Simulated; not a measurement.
By hand: energy of the reaction between neutral defects in Al (fcc, Fm-3m)

This concerns the energy of the reaction between neutral defects in Al (fcc, Fm-3m). Reaction: cell B + cell C → cell A + 64 Al (fcc). A negative value means that the right-hand side lies lower.

A: a supercell of 64 sites of Al (fcc, Fm-3m) with one empty Al site amid 11 Al and the Si; Si on an Al site (11 Al at 2.79–2.87 Å); the closest two of these centres are 2.8 Å apart; spin state with PBE: run without spin.

B: a supercell of 64 sites of Al (fcc, Fm-3m) with Si on an Al site (12 Al at 2.84 Å); spin state with PBE: run without spin.

C: a supercell of 64 sites of Al (fcc, Fm-3m) with one empty Al site amid 12 Al; spin state with PBE: run without spin.

Setting: static, neutral cells (PAW) whose structures rest at the PBE level. The program runs with its default PAW set. Other levels take these structures. The lattices are those relaxed with PBE, so at other levels the solids can be strained, which adds to the spread. Larger cells are relaxed from a start prepared with the learned potential CHGNet, on a coarser mesh till forces fall under 0.03 eV/Å, which some starts already meet. A dispersion term (D3(BJ), or D4 for r2SCAN) was computed beside these levels and is taken off wherever the name lacks it. The PAW files were made for PBE and serve at the other functionals too. Space groups of crystals are read within 0.01 Å. Cell A has symmetry Imm2 within 0.02 Å and got no random move, so less symmetric positions, which may lie lower, weren't tried. Cell B has symmetry Fm-3m within 0.02 Å and got no random move, so less symmetric positions, which may lie lower, weren't tried. Cell C has symmetry Fm-3m within 0.02 Å and got no random move, so less symmetric positions, which may lie lower, weren't tried.

Total energies of the cells in eV, at zero smearing width, from a 4×4×4 k-mesh. Denser meshes and larger cells weren't tried, and a reaction energy this small in a metal can shift with both. They compare only within one column; the weights balance every element.

```tsv
cell	atoms	weight	PBE	LDA
A: Al:Si_Al + V_Al	63	+1	-33960.23550	-32405.75529
B: Al:Si_Al	64	−1	-34498.31750	-32919.36336
C: Al:V_Al	63	−1	-33862.30960	-32310.33607
Al (fcc)	64	+1	-34400.48348	-32824.02656
```

PBE: (-33960.23550) − (-34498.31750) − (-33862.30960) + (-34400.48348) = -0.092 eV.

LDA: (-32405.75529) − (-32919.36336) − (-32310.33607) + (-32824.02656) = -0.082 eV.

What follows from the PBE value: Per mole of the reaction as written, -0.092 eV × 96.485 = -8.9 kJ.
